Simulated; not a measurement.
Pair distribution function (Ga-N) of GaN (wurtzite), cell Ga48N48, begun in the crystal structure, above the temperature where the real material decomposes or loses its volatile element at ambient pressure [in the run: it stayed crystalline; mean temperature 1894 K (target 1840 K); density 5.65 g/cm³, volume +8 % from the start crystal's; under uneven stress (diagonal components 1.3 GPa apart); Γ point only, which a denser mesh shifts by 0.1 GPa in pressure and 0.04 eV/Å in forces], from MD at 1894 K. Level of theory: PBE (plane waves, PAW). Volume per atom 12.31 Å³, mean pressure 0.0 GPa.

| r (Å) | g(r) |
|---|---|
| 1.18 | 0.00 |
| 1.22 | 0.00 |
| 1.26 | 0.00 |
| 1.30 | 0.00 |
| 1.34 | 0.00 |
| 1.38 | 0.00 |
| 1.42 | 0.00 |
| 1.46 | 0.00 |
| 1.50 | 0.00 |
| 1.54 | 0.00 |
| 1.58 | 0.00 |
| 1.62 | 0.00 |
| 1.66 | 0.03 |
| 1.70 | 0.19 |
| 1.74 | 0.59 |
| 1.78 | 1.43 |
| 1.82 | 2.76 |
| 1.86 | 4.30 |
| 1.90 | 5.39 |
| 1.94 | 6.00 |
| 1.98 | 5.96 |
| 2.02 | 5.62 |
| 2.06 | 4.61 |
| 2.10 | 3.60 |
| 2.14 | 2.53 |
| 2.18 | 1.95 |
| 2.22 | 1.31 |
| 2.26 | 0.87 |
| 2.30 | 0.59 |
| 2.34 | 0.36 |
| 2.38 | 0.24 |
| 2.42 | 0.18 |
| 2.46 | 0.12 |
| 2.50 | 0.08 |
| 2.54 | 0.05 |
| 2.58 | 0.03 |
| 2.62 | 0.03 |
| 2.66 | 0.02 |
| 2.70 | 0.01 |
| 2.74 | 0.02 |
| 2.78 | 0.03 |
| 2.82 | 0.04 |
| 2.86 | 0.04 |
| 2.90 | 0.06 |
| 2.94 | 0.08 |
| 2.98 | 0.10 |
| 3.02 | 0.13 |
| 3.06 | 0.15 |
| 3.10 | 0.21 |
| 3.14 | 0.28 |
| 3.18 | 0.31 |
| 3.22 | 0.34 |
| 3.26 | 0.39 |
| 3.30 | 0.46 |
| 3.34 | 0.49 |
| 3.38 | 0.54 |
| 3.42 | 0.67 |
| 3.46 | 0.73 |
| 3.50 | 0.88 |
| 3.54 | 1.07 |
| 3.58 | 1.26 |
| 3.62 | 1.52 |
| 3.66 | 1.74 |
| 3.70 | 1.99 |
| 3.74 | 2.12 |
| 3.78 | 2.25 |
| 3.82 | 2.37 |
| 3.86 | 2.33 |
| 3.90 | 2.23 |
| 3.94 | 2.05 |
| 3.98 | 1.76 |
| 4.02 | 1.50 |
| 4.06 | 1.25 |
| 4.10 | 1.02 |
| 4.14 | 0.77 |
| 4.18 | 0.59 |
| 4.22 | 0.49 |
| 4.26 | 0.42 |
| 4.30 | 0.39 |
| 4.34 | 0.44 |
| 4.38 | 0.54 |
| 4.42 | 0.61 |
| 4.46 | 0.77 |
| 4.50 | 0.86 |
| 4.54 | 0.99 |
| 4.58 | 1.10 |
| 4.62 | 1.19 |
| 4.66 | 1.27 |
| 4.70 | 1.34 |
| 4.74 | 1.45 |

### Question
From the above, determine where the first shell ends and the number of neighbours in it.

### Answer
first minimum near 2.7 Å (g down to about 0.01); 4.0 N round each Ga and 4.0 Ga round each N in the shell, from n = 4πρ∫r²g(r)dr, with ρ the number density of the neighbouring species alone (half that of all atoms).
